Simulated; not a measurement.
Starting geometry of a relaxation of a model of amorphous Ti₂₀O₄₁Cu₂, as a machine-learned potential (CHGNet) left it. It is a model cell: composition and starting density were chosen by hand, and all elements were melted together.

```
CELL_PARAMETERS angstrom
      9.17318     0.00000     0.00000
      0.00000     9.17318     0.00000
      0.00000     0.00000     9.17318
ATOMIC_POSITIONS crystal
  Ti 0.45629 0.02959 0.67705
  Ti 0.47510 0.32921 0.40542
  Ti 0.41293 0.00848 0.32949
  Ti 0.74154 0.88619 0.22859
  Ti 0.88678 0.33973 0.94798
  Ti 0.12927 0.40478 0.23489
  Ti 0.97678 0.76092 0.95852
  Ti 0.86981 0.63683 0.43545
  Ti 0.47098 0.64208 0.58499
  Ti 0.01880 0.01474 0.41390
  Ti 0.83238 0.17873 0.67359
  Ti 0.69571 0.96845 0.87066
  Ti 0.12192 0.51278 0.72832
  Ti 0.75933 0.59480 0.75082
  Ti 0.19713 0.23529 0.87308
  Ti 0.66985 0.51475 0.13117
  Ti 0.37974 0.69116 0.21790
  Ti 0.83957 0.26849 0.32271
  Ti 0.30547 0.95228 0.96168
  Ti 0.51602 0.38604 0.80553
  O  0.27249 0.08244 0.75705
  O  0.48692 0.91188 0.86474
  O  0.43862 0.60845 0.39076
  O  0.54486 0.39755 0.01088
  O  0.43243 0.84523 0.59155
  O  0.45091 0.13504 0.50316
  O  0.92286 0.83888 0.12624
  O  0.09302 0.60331 0.89348
  O  0.55357 0.87218 0.32407
  O  0.63711 0.41127 0.30697
  O  0.95787 0.46729 0.33761
  O  0.80899 0.79748 0.83493
  O  0.69892 0.65554 0.56172
  O  0.25893 0.61950 0.62596
  O  0.75705 0.67258 0.26906
  O  0.82619 0.54885 0.98066
  O  0.77383 0.27667 0.50983
  O  0.81615 0.04506 0.32907
  O  0.48999 0.41144 0.59185
  O  0.02734 0.31125 0.76777
  O  0.28416 0.13777 0.03014
  O  0.21495 0.58127 0.18477
  O  0.83542 0.13388 0.88255
  O  0.53333 0.18445 0.82917
  O  0.30145 0.39249 0.81665
  O  0.94549 0.57076 0.63714
  O  0.32907 0.88347 0.15403
  O  0.03321 0.20451 0.31842
  O  0.98254 0.06872 0.59700
  O  0.49557 0.16792 0.24615
  O  0.21697 0.97288 0.40592
  O  0.12418 0.88563 0.91220
  O  0.74802 0.38410 0.77614
  O  0.55615 0.59943 0.78396
  O  0.97640 0.80279 0.43487
  O  0.52827 0.65490 0.09741
  O  0.28803 0.35109 0.34269
  O  0.66418 0.98288 0.07037
  O  0.07659 0.33326 0.04235
  O  0.79725 0.30328 0.12211
  O  0.68646 0.02829 0.66915
  Cu 0.54074 0.18402 0.04634
  Cu 0.20794 0.79707 0.52563
```

Calculation: PBE, scalar-relativistic without spin-orbit coupling (plane waves to 420 eV, PAW). Sampling: the zone centre alone; Fermi-Dirac width 0.02 eV; no spin polarisation. The cell may change its shape at fixed volume.

Cut-offs for bonds: Ti-Ti 3.12 Å, Ti-O 2.54 Å, Ti-Cu 3.01 Å, O-O 1.58 Å, O-Cu 2.38 Å, Cu-Cu 2.90 Å. Two cations that share two anions don't count as bonded, nor two that share one unless they lie closer than Ti-Ti 3.04 Å, Ti-Cu 2.93 Å, Cu-Cu 2.82 Å.

### Question
What does the relaxation do?

### Answer
The energy falls by 24 meV/atom in 58 steps, and the largest force component goes from 0.96 to 0.022 eV/Å. The calculation finished and met its thresholds. Stress components of up to 0.4 GPa stay. Mean coordination at one set of cut-offs (metal atoms count anions alone where O, N, F or Cl are present): Ti 5.45 to 5.40, O 2.85 to 2.78, Cu 4.00 to 3.00.

### Question
Which 12 atoms move most, and how (Å, apart from the cell's own change and a common shift)?

### Answer

| atom | dx | dy | dz |
|---|---|---|---|
| Cu63 | -0.35 | -1.09 | -0.86 |
| O47 | -0.06 | -0.72 | -0.87 |
| O56 | -0.31 | -0.82 | 0.30 |
| O61 | 0.71 | -0.39 | 0.15 |
| Cu62 | -0.24 | 0.28 | 0.69 |
| O50 | 0.42 | 0.03 | 0.63 |
| O51 | 0.11 | -0.10 | -0.71 |
| O24 | 0.60 | -0.34 | -0.22 |
| O44 | 0.28 | 0.01 | -0.65 |
| Ti11 | 0.63 | -0.30 | -0.03 |
| O42 | -0.32 | 0.15 | 0.56 |
| O36 | 0.15 | 0.09 | 0.63 |
